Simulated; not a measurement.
The reference is Sc in the hcp (Mg type) structure (space group P6_3/mmc, No. 194; a = 3.3194 Å, c = 5.1664 Å). Axes: x lies along a and z along c of the hexagonal cell.

The values are results of DFT with PBE, PAW potentials and a 420 eV plane-wave cutoff, without spin-orbit coupling, not measurements.

Strains are applied to the cell and any free atomic positions relax; under biaxial strain the out-of-plane vector relaxes too.

One change was made to it. Results:

```tsv
quantity	base	after
shortest interatomic distance	3.216 Å	3.219 Å
pressure (mean of the normal stresses, compression positive)	0.0 GPa	2.0 GPa
band gap	zero	zero
```

Q: Which of these changes matches the shifts?
(A) isotropic strain −0.62 %
(B) biaxial strain −2.30 %, plane normal [001], relaxed out of plane
(C) tensor shear ε_yz = +3.97 %

A: B, biaxial strain −2.30 %, plane normal [001], relaxed out of plane. For comparison, the pressure in the other runs: tensor shear ε_yz = +3.97 % gives 0.1 GPa; isotropic strain −0.62 % gives 1.0 GPa.

Without a gap, meshes like the base's 16×16×9 leave anisotropic stresses uncertain by several tenths of a GPa, and small strain energies with them. No phonon test of stability was made. The final runs are not spin-polarised.
